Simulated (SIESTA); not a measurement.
Troubleshooting SIESTA: a failed run on CoP3 (Im-3, 16 atoms in the cell). The aim is a self-consistent single point with DFT, GGA PBEsol, numerical atomic orbitals DZP, PseudoDojo PBEsol standard norm-conserving potentials (rewritten from UPF to PSML).

The input file:

```
# files in the folder: Co.psml P.psml (PseudoDojo PBEsol standard)
SystemName  CoP3
SystemLabel siesta

NumberOfAtoms                16
NumberOfSpecies              2
%block ChemicalSpeciesLabel
  1 28 Co
  2 15 P
%endblock ChemicalSpeciesLabel
LatticeConstant              1.0 Ang
%block LatticeVectors
    -3.841560000    3.841560000    3.841560000
     3.841560000   -3.841560000    3.841560000
     3.841560000    3.841560000   -3.841560000
%endblock LatticeVectors
AtomicCoordinatesFormat      Fractional
%block AtomicCoordinatesAndAtomicSpecies
     0.000000000    0.000000000    0.500000000  1
     0.500000000    0.500000000    0.500000000  1
     0.000000000    0.500000000    0.000000000  1
     0.500000000    0.000000000    0.000000000  1
     0.854790000    0.651990000    0.506780000  2
     0.145210000    0.348010000    0.493220000  2
     0.145210000    0.651990000    0.797200000  2
     0.854790000    0.348010000    0.202800000  2
     0.506780000    0.854790000    0.651990000  2
     0.493220000    0.145210000    0.348010000  2
     0.797200000    0.145210000    0.651990000  2
     0.202800000    0.854790000    0.348010000  2
     0.651990000    0.506780000    0.854790000  2
     0.348010000    0.493220000    0.145210000  2
     0.651990000    0.797200000    0.145210000  2
     0.348010000    0.202800000    0.854790000  2
%endblock AtomicCoordinatesAndAtomicSpecies

XC.functional                GGA
XC.authors                   PBEsol
PAO.BasisSize                DZP
PAO.EnergyShift              0.01 Ry
MeshCutoff                   350 Ry
%block kgrid.MonkhorstPack
    6   0   0  0.0
    0   6   0  0.0
    0   0   6  0.0
%endblock kgrid.MonkhorstPack
OccupationFunction           MP
OccupationMPOrder            1
ElectronicTemperature        0.05 eV

MaxSCFIterations             150
SCF.Mixer.Method             Broyden
SCF.Mixer.Weight             0.2
SCF.Mixer.History            6
SCF.DM.Tolerance             1.0E-05
Diag.ParallelOverK           true
WriteForces                  true
```

Output (repeated stretches shortened):

```
reinit: Reading from file input.fdf

reinit: System Name: CoP3
reinit: System Label: siesta

Species number:   1 Atomic number:   28 Label: Co
Species number:   2 Atomic number:   15 Label: P
[...]
Vna: chval, zval:   18.00000  17.00000
You might have an extra low-lying basis orbital
Total charge in occupied basis states different from valence charge
Total charge in occupied basis states different from valence charge

Stopping Program from Node:    0
Stopping Program from Node:    0
```

Task: Read the log: what does the program object to, and what is the fix?

Result: The fault is an atomic number that does not match the species' potential; here the program stops on it instead of giving results. To fix it, correct the number. The program stopped before any SCF iteration.

The sound input it was made from differs as follows (other fixes are possible):
```diff
-  1 28 Co
+  1 27 Co
```

With that input, the run converged in 14 iterations: free energy E − TS -18898.1147 eV; Fermi level (on the code's own zero) -3.70 eV; pressure -3.30 GPa; largest force (vector length) 0.535 eV/Å (DFT, GGA PBEsol, numerical atomic orbitals DZP, PseudoDojo PBEsol standard norm-conserving potentials (rewritten from UPF to PSML)).

On the sound input: the starting cell comes from a database of computed structures (which also holds hypothetical and non-ambient phases and stackings), without a prior relaxation at this level. Spin polarisation is off, so a magnetic state, if there is one, cannot be reached. Values carry the incompleteness of an atom-centred basis. With a pressure of about -3 GPa the cell is away from its equilibrium volume at this level.
